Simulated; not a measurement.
RbH has the cubic space group Fm-3m (No. 225), the rock salt structure, Pearson symbol cF8. Lattice parameters: a = 6.050 Å, b = 6.050 Å, c = 6.050 Å, α = 90.00°, β = 90.00°, γ = 90.00°. Rb on 4b sees 6 H at 3.025 Å (octahedral). H on 4a is coordinated by 6 Rb at 3.025 Å (octahedral). (Neighbours: up to the widest gap in distance over summed covalent radii, below 1.35, at either atom; cation-cation and far metal-metal contacts left out.)
(The calculation used a cell of 2 atoms; values per cell refer to that cell.)

Levels: band masses from PBE, rigid bands; dielectric response from LDA in a smaller cell than the PBE one above.

Problem. Estimate the Fröhlich constants, and judge whether a simple formula for the polar-limited mobility can be used at 300 K.

Solution. electrons: mass 0.50 mₑ, α = 1.61, intermediate coupling to a stiff mode, where neither simple mobility formula holds; holes: mass 1.10 mₑ, α = 2.4, intermediate coupling to a stiff mode, where neither simple mobility formula holds (ε∞ 3.1, static ε 7.8, LO 94 meV).

Model: isotropic Fröhlich coupling of one parabolic band to one effective longitudinal optical (LO) phonon, from the dielectric constants and phonon modes at the zone centre, chosen so that α equals the sum over the polar modes. Acoustic, nonpolar, intervalley and impurity scattering are left out, and they lower the mobility further; with several valleys or bands the averaged mass is a rough stand-in. Semilocal functionals tend to overestimate ε∞, which makes α low and the mobility high.

Formula and space group known from diffraction (Crystallography Open Database), not checked to be the room-temperature form: RbH (Fm-3m).
